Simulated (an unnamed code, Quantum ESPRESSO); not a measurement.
An unnamed-code input for a self-consistent single point of BeS (F-43m, 2 atoms in the cell) (DFT, PBEsol, plane waves, default PAW files made with PBE):

Unnamed-code input:
```yaml
crystal:
  lattice:
    - [0.000000, 2.395944, 2.395944]
    - [2.395944, 0.000000, 2.395944]
    - [2.395944, 2.395944, 0.000000]
  atoms:
    - { symbol: Be, position: [0.000000, 0.000000, 0.000000] }
    - { symbol: S, position: [0.750000, 0.750000, 0.750000] }
basis:
  ecutwfc: 420.0
kpoints:
  mp_grid:
    grid: [8, 8, 8]
hamiltonian:
  xc: pbesol
  pseudopotentials:
    kind: paw
scf:
  occupations:
    method: fixed
output:
  forces: true
  eigenvalues: true
  stress: true
```

Question: Give the Quantum ESPRESSO input for the same structure, mesh, smearing and functional.

Answer: This is the input that was run; spellings and numerical settings could be chosen otherwise.

```fortran
&control
  calculation = 'scf',
  prefix = 'scf',
  outdir = './out',
  pseudo_dir = './',
  tprnfor = .true.,
  tstress = .true.,
/
&system
  ibrav = 0,
  nat = 2,
  ntyp = 2,
  ecutwfc = 40,
  ecutrho = 320,
  occupations = 'fixed',
  nbnd = 9,
  input_dft = 'pbesol',
/
&electrons
  conv_thr = 1.0e-11,
/
ATOMIC_SPECIES
Be     9.0122  be_pbe_v1.4.uspp.F.UPF
S     32.0600  s_pbe_v1.4.uspp.F.UPF
ATOMIC_POSITIONS angstrom
Be    0.000000000    0.000000000    0.000000000
S     3.593916000    3.593916000    3.593916000
K_POINTS automatic
8 8 8  0 0 0
CELL_PARAMETERS angstrom
   0.000000000     2.395944000     2.395944000
   2.395944000     0.000000000     2.395944000
   2.395944000     2.395944000     0.000000000
```

Basis settings and potentials, where a program has them, do not carry over. This input uses DFT, PBEsol, plane waves, SSSP 1.1.2 efficiency (PBE) pseudopotentials. Both were run: pressure 2.94 GPa in the unnamed code and 3.19 in Quantum ESPRESSO; gap on the mesh 2.841 eV in the unnamed code and 2.832 in Quantum ESPRESSO. The unnamed code's pressure is the one without its finite-basis correction.

On Quantum ESPRESSO: the starting cell comes from a database of computed structures (which also holds hypothetical and non-ambient phases and stackings), without a prior relaxation at this level. Its lattice was rescaled by a random factor within 2.5 % of one. With a pressure of about 3 GPa the cell is away from its equilibrium volume at this level.

On the unnamed code: the starting cell comes from a database of computed structures (which also holds hypothetical and non-ambient phases and stackings), without a prior relaxation at this level. Its lattice was rescaled by a random factor within 2.5 % of one.
